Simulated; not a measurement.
ZnS (P6₃mc, No. 186, 12 atoms in the cell; start mp-9946; a six-layer stacking polytype, not the two-layer wurtzite phase): properties by level of theory

```json
[
 {"level (code)": "PBE-D3(BJ)", "equilibrium lattice constant a (Å)": "3.799", "lattice parameter c (Å)": "18.648"},
 {"level (code)": "r²SCAN", "equilibrium lattice constant a (Å)": "3.809", "lattice parameter c (Å)": "18.691"},
 {"level (code)": "r²SCAN-D4", "equilibrium lattice constant a (Å)": "3.794", "lattice parameter c (Å)": "18.621"}
]
```

Caveats: the relaxation could not lower the start's symmetry, so the cell can be a saddle point above a distorted one (PBE-D3(BJ), r²SCAN, r²SCAN-D4). The program's density-functional and Hartree–Fock values are scalar-relativistic unless marked +SOC, with PAW data made under PBE.

A start named mp-… is a Materials Project structure, which need not be a measured phase.

The program is a quantum-chemistry and plane-wave code.
